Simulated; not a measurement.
**A computed series for CuI: thickness series**

The parent structure is CuI (space group P-3m1, No. 164; a cell from a computed database, its experimental status unchecked; layered, stacked along the Cartesian z axis).

```xyz
4
Lattice="4.0947 0.0000 0.0000 -2.0473 3.5461 0.0000 0.0000 0.0000 7.2096" Properties=species:S:1:pos:R:3 pbc="T T T"
Cu     2.0473     1.1820     4.2726
Cu     0.0000     2.3641     2.9370
I      0.0000     2.3641     5.5112
I      2.0473     1.1820     1.6984
```

Free-standing slabs (4 atom(s) a layer) normal to the stacking axis with 15 Å of vacuum; in-plane cell relaxed.

Level of theory: r2SCAN+rVV10, PAW, 500 eV (no SOC), earlier PAW set.

Notes on the quantities. excess energy per area of both faces: slab less bulk energy over the cell's area: twice a surface energy; electron mass: in plane.

```tsv
change	excess energy per area of both faces	band gap	thickness between the outermost nuclei	electron mass
base	–	2.09 eV	–	–
1 layer	0.26 J/m²	2.58 eV	3.81 Å	0.37 mₑ (at Γ)
2 layers	0.27 J/m²	2.34 eV	11.05 Å	0.32 mₑ (at Γ)
3 layers	0.27 J/m²	2.25 eV	18.25 Å	0.31 mₑ (at Γ)
4 layers	0.27 J/m²	…	…	…
```

**Question.** Fill in the withheld entries from the trend.

**Answer.** 
- 4 layers, band gap: 2.20 eV
- 4 layers, thickness between the outermost nuclei: 25.46 Å
- 4 layers, electron mass: 0.30 mₑ (at Γ)

The excess energy carries the mismatch between the slab's and the bulk's meshes. Spin-orbit coupling, missing from the scalar runs, can matter with I. Effective masses come from finite differences of ±0.01 Å⁻¹. Whether these cells are dynamically stable was not tested. All final runs are without spin polarisation. This is not the structure that CuI has at room temperature and ambient pressure.
